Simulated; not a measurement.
# Convergence test for TiS2 (P-3m1, 3 atoms in the cell)

```xyz
3
Lattice="1.6789 -2.9080 0.0000 1.6789 2.9080 0.0000 0.0000 0.0000 5.6128" Properties=species:S:1:pos:R:3 pbc="T T T"
Ti     0.0000     0.0000     0.0000
S      1.6789     0.9693     1.4032
S      1.6789    -0.9693     4.2096
```

Level of theory: PBE, PAW files (plane waves).

The starting cell has typed, rounded lattice constants, without a prior relaxation at this level. Its lattice was rescaled by a random factor within 2.5 % of one. Spin polarisation is off, so a magnetic state, if there is one, cannot be reached. In the base run, with a pressure of about 5 GPa the cell is away from its equilibrium volume at this level. The program's pressure includes its estimate of the finite-basis (Pulay) stress.

Held fixed: basis.ecutwfc = 420 eV; hamiltonian.xc = pbe; hamiltonian.pseudopotentials = {kind: paw} (the program's default PAW files); scf.occupations.method = cold; scf.occupations.width = 0.1 eV.

One setting was refined from run 1 to run 15; energies are per atom, relative to the last run.

| run | ΔF (meV/atom) | pressure (GPa) | largest force (eV/Å) |
|---|---|---|---|
| 1 | 3944.7 | 47.41 | 3.985 |
| 2 | 433.8 | 9.26 | 0.297 |
| 3 | 114.9 | 6.87 | 0.297 |
| 4 | 42.8 | 5.40 | 0.510 |
| 5 | 45.0 | 5.77 | 0.466 |
| 6 | 19.9 | 5.47 | 0.441 |
| 7 | 8.3 | 5.44 | 0.414 |
| 8 | 1.86 | 5.38 | 0.403 |
| 9 | 0.57 | 5.35 | 0.403 |
| 10 | -0.20 | 5.37 | 0.397 |
| 11 | -0.30 | 5.39 | 0.391 |
| 12 | -0.29 | 5.40 | 0.386 |
| 13 | -0.18 | 5.42 | 0.382 |
| 14 | -0.06 | 5.43 | 0.380 |
| 15 | 0.00 | 5.43 | 0.381 |

Q: Which keyword was swept?

A: Several could match; the one computed here: kpoints.mp_grid.grid, over 1 1 1, 2 2 1, 3 3 2, 4 4 2, 4 4 3, 5 5 3, 6 6 4, 8 8 4, 9 9 5, 11 11 6, 13 13 7, 15 15 8, 18 18 9, 22 22 12, 28 28 14.

Keys are those of the program.
